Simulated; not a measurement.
A 96-atom cell of Ta on the Hf site in monoclinic HfO2, charge −1, off equilibrium (a step of a relaxation). The numbers are results of PBE, PAW (plane waves to 420 eV), not measurements. 2×2×2 shifted k-points, spin-polarised from a moment of 2 μB. The relaxation began from the geometry relaxed at the charge before, with small random moves.

```
96
Lattice="10.323 0.000 0.003 0.000 10.424 0.000 -1.800 0.000 10.552" Properties=species:S:1:pos:R:3 pbc="T T T"
Ta     1.292     0.215     1.116
Hf     0.793     2.356     3.711
Hf     3.469     2.815     1.508
Hf     3.022     4.974     4.164
O     -0.433     0.894     4.498
O      0.046     1.700     1.839
O      1.438     3.863     5.151
O      1.887     3.944     2.503
O      2.401     1.285     2.771
O      2.886     1.307     0.100
O      4.230     3.494     3.428
O      4.675     4.320     0.791
Hf     0.330     0.218     6.379
Hf    -0.096     2.385     9.023
Hf     2.571     2.829     6.801
Hf     2.135     4.985     9.438
O     -1.258     0.853     9.810
O     -0.866     1.706     7.122
O      0.541     3.889    10.418
O      0.971     3.930     7.792
O      1.491     1.269     8.031
O      1.908     1.339     5.398
O      3.336     3.496     8.700
O      3.785     4.316     6.070
Hf     1.221     5.431     1.112
Hf     0.796     7.592     3.748
Hf     3.447     8.075     1.518
Hf     3.017    10.206     4.163
O     -0.428     6.106     4.476
O      0.003     6.909     1.850
O      1.431     9.074     5.164
O      1.822     9.115     2.532
O      2.372     6.477     2.752
O      2.810     6.548     0.135
O      4.204     8.721     3.427
O      4.706     9.534     0.774
Hf     0.339     5.427     6.362
Hf    -0.109     7.598     9.011
Hf     2.574     8.042     6.805
Hf     2.133    10.189     9.440
O     -1.312     6.097     9.753
O     -0.861     6.911     7.108
O      0.526     9.085    10.417
O      0.992     9.148     7.769
O      1.480     6.475     8.028
O      1.934     6.539     5.394
O      3.350     8.700     8.688
O      3.782     9.537     6.066
Hf     6.414     0.218     1.088
Hf     5.945     2.377     3.733
Hf     8.652     2.818     1.560
Hf     8.180     4.976     4.174
O      4.738     0.884     4.481
O      5.195     1.706     1.830
O      6.593     3.867     5.154
O      7.040     3.950     2.513
O      7.514     1.252     2.779
O      7.996     1.355     0.131
O      9.398     3.506     3.455
O      9.833     4.310     0.801
Hf     5.503     0.214     6.389
Hf     5.060     2.370     9.004
Hf     7.738     2.821     6.818
Hf     7.295     4.984     9.453
O      3.844     0.891     9.736
O      4.295     1.713     7.104
O      5.716     3.848    10.439
O      6.152     3.941     7.793
O      6.649     1.260     8.050
O      7.078     1.331     5.407
O      8.493     3.484     8.722
O      8.942     4.309     6.083
Hf     6.395     5.442     1.101
Hf     5.934     7.602     3.723
Hf     8.641     8.047     1.537
Hf     8.201    10.193     4.172
O      4.734     6.109     4.468
O      5.171     6.929     1.833
O      6.595     9.082     5.152
O      7.033     9.159     2.517
O      7.521     6.476     2.760
O      7.985     6.537     0.120
O      9.368     8.676     3.441
O      9.890     9.524     0.821
Hf     5.499     5.434     6.366
Hf     5.060     7.591     9.010
Hf     7.738     8.032     6.813
Hf     7.321    10.198     9.501
O      3.849     6.101     9.748
O      4.297     6.919     7.109
O      5.723     9.075    10.417
O      6.177     9.156     7.800
O      6.637     6.467     8.032
O      7.083     6.549     5.390
O      8.495     8.704     8.709
O      8.933     9.524     6.094
```

**Question.** Which atoms (counted from 1) feel the largest forces, and how much energy is released by the end of this relaxation?

**Answer.** 
```tsv
atom	Fx	Fy	Fz	size (eV/Å)
O6	-0.32	0.32	0.11	0.47
O17	-0.12	0.25	-0.32	0.42
Hf49	-0.36	0.18	0.08	0.41
O58	0.01	-0.37	-0.11	0.38
Hf14	-0.09	-0.30	0.21	0.38
```
Relaxation lowers the energy by 0.13 eV.
